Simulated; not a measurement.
Step 3 of the relaxation of N on the Ta site in epsilon TaN, charge 0: positions (Å) and forces (eV/Å). Method: PBE, PAW (plane waves to 420 eV). 4×4×4 Γ-centred k-points, no spin polarisation. The relaxation began from host sites. No random moves were made, so the site's symmetry is held.

```
72
Lattice="10.4545 0.0000 0.0000 -5.2273 9.0539 0.0000 0.0000 0.0000 8.7642" Properties=species:S:1:pos:R:3:forces:R:3 pbc="T T T"
Ta    -0.0214    -0.0219    -0.0374    0.1791   -0.0303    0.3427
N      0.0000     3.0180     1.4607    0.0000    0.0000    0.0000
Ta     2.5197     1.6213     1.4607    0.0903   -0.0020    0.0000
N     -1.0662     1.6613    -0.1484    0.0758    0.1103    0.1708
N      2.0314     0.0301     0.0039   -0.0425    0.0378    0.0525
N      1.7080     2.7729    -0.1484   -0.1334    0.0105    0.1708
Ta    -0.0214    -0.0219     2.9588    0.1791   -0.0303   -0.3427
Ta     0.0000     3.0180     4.3232    0.0000    0.0000    0.1498
Ta     2.6466     1.5156     4.3959   -0.0399   -0.0336    0.0201
N     -1.0662     1.6613     3.0698    0.0758    0.1103   -0.1708
N      2.0314     0.0301     2.9175   -0.0425    0.0378   -0.0525
N      1.7080     2.7729     3.0698   -0.1334    0.0105   -0.1708
Ta     0.0096    -0.0284     5.8428   -0.2260    0.1142    0.0000
Ta     0.0000     3.0180     7.3624    0.0000    0.0000   -0.1498
Ta     2.6466     1.5156     7.2897   -0.0399   -0.0336   -0.0201
N     -1.0152     1.7455     5.8428    0.0839    0.2191    0.0000
N      2.0484     0.0013     5.8428    0.0620    0.0134    0.0000
N      1.6096     2.7750     5.8428   -0.2317   -0.0369    0.0000
Ta    -2.6219     4.5565    -0.0374   -0.1158   -0.1400    0.3427
Ta    -2.6159     7.5779     1.4607    0.0275   -0.1054    0.0000
Ta    -0.0503     5.8985     1.4607   -0.0434    0.0792    0.0000
N     -3.6462     6.3319    -0.0075   -0.0515   -0.0355    0.0629
N     -0.6418     4.6197    -0.1484    0.0576   -0.1208    0.1708
N     -1.0306     7.2847     0.0187   -0.0067    0.0381    0.0312
Ta    -2.6219     4.5565     2.9588   -0.1158   -0.1400   -0.3427
Ta    -2.6214     7.5616     4.3851   -0.0085    0.0704   -0.1659
Ta    -0.0222     6.0612     4.3959    0.0490   -0.0177    0.0201
N     -3.6462     6.3319     2.9289   -0.0515   -0.0355   -0.0629
N     -0.6418     4.6197     3.0698    0.0576   -0.1208   -0.1708
N     -1.0306     7.2847     2.9027   -0.0067    0.0381   -0.0312
Ta    -2.6430     4.5328     5.8428    0.2119    0.1386    0.0000
Ta    -2.6214     7.5616     7.3005   -0.0085    0.0704    0.1659
Ta    -0.0222     6.0612     7.2897    0.0490   -0.0177   -0.0201
N     -3.6518     6.3106     5.8428    0.1000    0.1390    0.0000
N     -0.5944     4.5334     5.8428    0.1478   -0.1822    0.0000
N     -1.0427     7.2985     5.8428    0.0078   -0.0308    0.0000
Ta     5.2273     0.0000     0.0206    0.0000    0.0000   -0.2666
Ta     5.2570     3.0035     1.4607   -0.1050    0.0289    0.0000
Ta     7.9851     1.5342     1.4607   -0.0468   -0.0772    0.0000
N      4.2104     1.7771     0.0187    0.0364   -0.0132    0.0312
N      7.2747    -0.0079     0.0187   -0.0296   -0.0249    0.0312
N      6.8513     2.7527     0.0039    0.0540    0.0179    0.0525
Ta     5.2273     0.0000     2.9009    0.0000    0.0000    0.2666
Ta     5.2456     3.0164     4.3851    0.0652   -0.0279   -0.1659
Ta     7.8301     1.4771     4.3959   -0.0091    0.0513    0.0201
N      4.2104     1.7771     2.9027    0.0364   -0.0132   -0.0312
N      7.2747    -0.0079     2.9027   -0.0296   -0.0249   -0.0312
N      6.8513     2.7527     2.9175    0.0540    0.0179   -0.0525
Ta     5.2273     0.0000     5.8428    0.0000    0.0000    0.0000
Ta     5.2456     3.0164     7.3005    0.0652   -0.0279    0.1659
Ta     7.8301     1.4771     7.2897   -0.0091    0.0513   -0.0201
N      4.2284     1.7807     5.8428   -0.0306    0.0086    0.0000
N      7.2688    -0.0253     5.8428    0.0227    0.0222    0.0000
N      6.8178     2.7523     5.8428   -0.0194   -0.0604    0.0000
Ta     2.6433     4.5194    -0.0374   -0.0633    0.1702    0.3427
Ta     2.5862     7.5264     1.4607    0.0775    0.0765    0.0000
Ta     5.2273     6.0359     1.4607    0.0000    0.0000    0.0000
N      1.5719     6.2711     0.0039   -0.0115   -0.0557    0.0525
N      4.6930     4.5187    -0.0075   -0.0050    0.0623    0.0629
N      4.1804     7.2572    -0.0075    0.0565   -0.0268    0.0629
Ta     2.6433     4.5194     2.9588   -0.0633    0.1702   -0.3427
Ta     2.6031     7.5298     4.3851   -0.0567   -0.0425   -0.1659
Ta     5.2273     6.0359     4.3775    0.0000    0.0000    0.1767
N      1.5719     6.2711     2.9175   -0.0115   -0.0557   -0.0525
N      4.6930     4.5187     2.9289   -0.0050    0.0623   -0.0629
N      4.1804     7.2572     2.9289    0.0565   -0.0268   -0.0629
Ta     2.6334     4.5495     5.8428    0.0141   -0.2528    0.0000
Ta     2.6031     7.5298     7.3005   -0.0567   -0.0425    0.1659
Ta     5.2273     6.0359     7.3082    0.0000    0.0000   -0.1767
N      1.5883     6.3003     5.8428   -0.0426    0.0470    0.0000
N      4.6774     4.5342     5.8428    0.0704   -0.1561    0.0000
N      4.2016     7.2630     5.8428   -0.1704    0.0171    0.0000
```

The cell's energy here lies 0.074 eV above the relaxed end, reached after 6 steps.
